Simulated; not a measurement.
# (Ga,In)P alloys, zinc blende start, 32-atom cells

Cells and atoms relaxed. Order is of the mixed sites (0 random, negative unlike neighbours favoured); cells of high symmetry are ordered arrangements. Enthalpies are against end members in the zinc blende type.

These are PBE (plane waves to 420 eV, PAW) values and carry that method's errors. No spin–orbit coupling; PBE gaps are too small against experiment.

```
site fractions           space group  order in the first shell  volume (Å³/atom)  mixing enthalpy (meV a site of the first mixed sublattice)  PBE gap (eV)
-----------------------  -----------  ------------------------  ----------------  ----------------------------------------------------------  ------------
(1) Ga 0.125, In 0.875          Fmm2                     -0.05             25.69                                                          15          0.52
(2) Ga 0.125, In 0.875          Fmm2                     -0.05             25.69                                                          15          0.52
(3) Ga 0.250, In 0.750            P1                     -0.06             24.95                                                          27          0.61
(4) Ga 0.312, In 0.688            C2                     -0.07             24.59                                                          33          0.66
(5) Ga 0.375, In 0.625            P1                     -0.07             24.23                                                          36          0.73
(6) Ga 0.500, In 0.500          Fmm2                     -0.08             23.53                                                          40          0.84
(7) Ga 0.500, In 0.500            P1                      0.00             23.52                                                          36          0.84
(8) Ga 0.500, In 0.500         P-4m2                     -0.33             23.56                                                          50          0.76
(9) Ga 0.500, In 0.500            P1                     -0.04             23.53                                                          38          0.85
(10) Ga 0.625, In 0.375           Cm                     -0.07             22.84                                                          38          0.98
(11) Ga 0.625, In 0.375           P1                     -0.02             22.84                                                          36          1.00
(12) Ga 0.625, In 0.375         C222                     -0.24             22.86                                                          47          0.91
(13) Ga 0.625, In 0.375           C2                     -0.02             22.83                                                          36          1.00
(14) Ga 0.875, In 0.125         Fmm2                     -0.05             21.51                                                          18          1.34
```
